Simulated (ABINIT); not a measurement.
Input and output of a self-consistent single point for a sheet of TiSe2 (3 atoms in the cell) (ABINIT).

Level of theory: LDA (PW92), PAW (JTH v2.0 LDA PAW) (plane waves; ABINIT).

```xyz
3
Lattice="3.6160 0.0000 0.0000 -1.8080 3.1316 0.0000 0.0000 0.0000 16.9400" Properties=species:S:1:pos:R:3 pbc="T T T"
Ti     0.0636     0.0075     8.4216
Se     0.0676     2.0343     9.9496
Se     1.6768     1.0897     7.0388
```

Reference input (self-consistent single point, DFT, PBE, plane waves, PAW (JTH v2.0 PBE PAW)): pseudos = [Ti.GGA_PBE-JTH.xml, Se.GGA_PBE-JTH.xml]; ecut = 816 eV; pawecutdg = 1633 eV; pawxcdev = 0; occopt = 7; tsmear = 0.05 eV; ngkpt = 6 6 1; nshiftk = 1; shiftk = 0 0 0; potentials = JTH v2.0 PBE PAW; nband = 17; kptopt = 1. This run's input differs from it in these lines:

```diff
@@ -1,4 +1,4 @@
-# TiSe2, JTH v2.0 PBE PAW
+# TiSe2, JTH v2.0 LDA PAW
 pp_dirpath "./"
-pseudos "Ti.GGA_PBE-JTH.xml, Se.GGA_PBE-JTH.xml"
+pseudos "Ti.LDA_PW-JTH.xml, Se.LDA_PW-JTH.xml"
 acell 6.8332817920 6.8332829477 32.0120040149
```

Its files differ too (potentials: JTH v2.0 PBE PAW → JTH v2.0 LDA PAW).

Output (repeated stretches shortened):

```
--- !BeginCycle
solver: {iscf: 17, nstep: 50, nline: 4, wfoptalg: 10, }
tolerances: {toldfe: 1.00E-09, }
...

     iter   Etot(hartree)      deltaE(h)  residm     nres2
 ETOT  1  -77.807315204680    -7.781E+01 1.066E+00 3.099E+01
 ETOT  2  -78.236572948717    -4.293E-01 1.024E-01 6.087E+01
 ETOT  3  -78.211026164527     2.555E-02 1.783E-01 1.360E+01
 ETOT  4  -78.187049278428     2.398E-02 1.452E-02 1.786E+00
 ETOT  5  -78.188321045504    -1.272E-03 4.161E-03 2.898E+00
   [... 14 lines left out ...]
 ETOT 20  -78.184817713709    -4.643E-08 7.646E-08 4.236E-09
 ETOT 21  -78.184817719496    -5.787E-09 4.461E-08 9.400E-10
 ETOT 22  -78.184817720120    -6.245E-10 1.292E-08 4.951E-10
 ETOT 23  -78.184817720437    -3.170E-10 7.566E-09 3.254E-10
 At SCF step   23, etot is converged :
  for the second time, diff in etot=  3.170E-10 < toldfe=  1.000E-09

 Cartesian components of stress tensor (hartree/bohr^3)
  sigma(1 1)=  6.45579844E-05  sigma(3 2)= -1.59606354E-05
  sigma(2 2)=  5.35095154E-05  sigma(3 1)=  5.06775712E-05
  sigma(3 3)= -1.41374575E-05  sigma(2 1)= -2.13015737E-05

 ----iterations are completed or convergence reached----

 reduced coordinates (array xred) for    3 atoms
       0.018784000000      0.002394000000      0.497143000000
       0.343516000000      0.649619000000      0.587342000000
       0.637701000000      0.347988000000      0.415515000000
 cartesian forces (eV/Angstrom) at end:
    1     -0.24562352345594    -0.10472477071796     0.97643523576242
    2     -0.49652867675638     0.24296948789946    -0.29117820894568
   [... lines left out ...]
 Fermi (or HOMO) energy (hartree) =  -0.10762   Average Vxc (hartree)=  -0.15532
   [... lines left out ...]
'-kT*entropy'       : -6.47901273063134E-05
total_energy        : -7.81848149225719E+01
total_energy_eV     : -2.12751701088116E+03
...

-Cartesian components of stress tensor (GPa)         [Pressure= -1.0192E+00 GPa]
- sigma(1 1)=  1.89936116E+00  sigma(3 2)= -4.69578026E-01
- sigma(2 2)=  1.57430403E+00  sigma(3 1)=  1.49098537E+00
- sigma(3 3)= -4.15938289E-01  sigma(2 1)= -6.26713829E-01

 Calculation completed.
```

The run converged in 23 iterations. Against the reference run the largest force goes from 1.551 to 1.020 eV/Å.

The starting cell was generated: these elements placed on a structure prototype, without a prior relaxation; it need not be a known phase or ordering of this composition. Its atoms were displaced at random. Spin polarisation is off, so a magnetic state, if there is one, cannot be reached. Forces in this geometry exceed 1 eV/Å.

Cost on one core of a shared machine: roughly 4 min.
